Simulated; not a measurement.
This concerns the formation energy of Li2O (anti-fluorite, Fm-3m) from the elements. Reaction: 2 Li (bcc) + 1/2 O2 (gas) → Li2O (anti-fluorite). The sign is products less reactants. The value is per atom of the solid.

Li2O (anti-fluorite, Fm-3m), 3 atoms in the cell, k-point mesh 12×12×12 on the run's own vectors.
Space group Fm-3m (No. 225); a = b = c = 4.6262 Å, α = β = γ = 90.00°

| atom | site | symmetry | x | y | z |
|---|---|---|---|---|---|
| Li | 8c | -43m | 0.2500 | 0.2500 | 0.2500 |
| O | 4a | m-3m | 0.0000 | 0.0000 | 0.0000 |
(The calculation used a cell of 3 atoms; values per cell refer to that cell.)

Li (bcc, Im-3m), 1 atom in the cell, k-point mesh 24×24×24 on the run's own vectors. Conventional cell: a = 3.439 Å, b = 3.439 Å, c = 3.439 Å, α = 90.00°, β = 90.00°, γ = 90.00°.

An isolated O2 molecule (triplet) in a box of 11 × 11 × 13 Å.

Plane-wave PAW calculations with the program, its default PAW set, cutoff 420 eV, 500 eV for r2SCAN. The structures are at rest with PBE; other levels are single points on them, but for the rows marked own geometry. HSE06 runs on coarser k-point meshes, mended by the PBE difference between the two meshes. Some cells are metallic or hold partly filled levels, where a hybrid on a coarse mesh is less sure. Neutral cells; Fermi-Dirac smearing of at most 0.10 eV in the solids, energies taken to zero width. The lattices are those relaxed with PBE, so at other levels the solids can be strained, which adds to the spread. A dispersion term (D3(BJ), or D4 for r2SCAN) was computed beside these levels and is taken off wherever the name lacks it. Static lattices, no vibrational contributions.

Q: Estimate the value that r2SCAN (own geometry) returns for this input.

A: -1.98 eV/atom, for 2 Li (bcc) + 1/2 O2 (gas) → Li2O (anti-fluorite).

Q: What do the other levels give, and how wide is the spread?

A: 
| Functional | value (eV/atom) | less r2SCAN (own geometry) |
|---|---|---|
| PBE+D3(BJ) | -1.99 | -0.01 |
| r2SCAN+D4 | -2.01 | -0.03 |
| HSE06 | -1.89 | 0.09 |
| HSE06+D3(BJ) | -2.06 | -0.08 |

The levels span 0.17 eV/atom, from HSE06+D3(BJ) (-2.06) to HSE06 (-1.89).
